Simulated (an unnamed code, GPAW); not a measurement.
# Cr3Fe (I4/mmm, 4 atoms in the cell) computed with different codes at matched settings

Self-consistent single point.

```
CELL_PARAMETERS angstrom
     -1.69307     1.69307     4.03606
      1.69307    -1.69307     4.03606
      1.69307     1.69307    -4.03606
ATOMIC_POSITIONS crystal
  Cr 0.50000 0.50000 0.00000
  Cr 0.75000 0.25000 0.50000
  Cr 0.25000 0.75000 0.50000
  Fe 0.00000 0.00000 0.00000
```
Moments meant for the start (each program seeds them in its own way; μB, in the order of the atoms Cr Cr Cr Fe): 0.0 0.0 0.0 4.0.

Shared settings, as the unnamed code writes them: kpoints.mp_grid.grid = 6 6 6; scf.occupations.method = fermi_dirac; scf.occupations.width = 0.1 eV. Potentials and cutoffs stand in the table.

```json
[
 {"code": "GPAW", "model": "PBEsol, GPAW PAW datasets PBEsol (made by gpaw-setup)", "pressure (GPa)": "-9.18", "size of the net moment (μB/atom)": "0.39", "cutoff": "850 eV"},
 {"code": "unnamed code", "model": "PBEsol, PAW files made with PBE", "pressure (GPa)": "-9.85", "size of the net moment (μB/atom)": "0.37", "cutoff": "420 eV"}
]
```

Both runs started with a moment on Fe alone and ended with small Cr moments parallel to it. Cr can also carry moments antiparallel to Fe; such orders were not tried, so this need not be the magnetic ground state.

The spread over the programs that give each value: pressure within 0.67 GPa; size of the net moment within 0.02 μB/atom.

The unnamed code's pressure is given at a fixed set of plane waves, as the other plane-wave codes print theirs; with its correction for the finite basis it is -9.76 GPa.

The starting cell comes from a database of computed structures (which also holds hypothetical and non-ambient phases and stackings), without a prior relaxation at this level.

Keys are those of the unnamed code.
